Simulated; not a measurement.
Al_Ru in RuAl (Pm-3m) (start: the Ru site; 54-site cell, 4×4×4 shifted sampling), charge 0. All values below come from PBE, PAW (plane waves to 420 eV).

- total energy of the defect cell = -167930.0205 eV
- total energy of the perfect cell = -173271.3594 eV
- μ(Al) in fcc Al, atoms added +1 = -537.5045 eV
- μ(Ru) in hcp Ru, atoms added −1 = -5878.6879 eV
- Δμ(Al), Al-rich = -0.837 eV
- Δμ(Ru), Al-rich = -0.440 eV

**Question.** Work out the formation energy.

**Answer.** E_f = E(defect) − E(perfect) − Σ n μ = 5341.339 − (5340.786) = 0.55 eV.
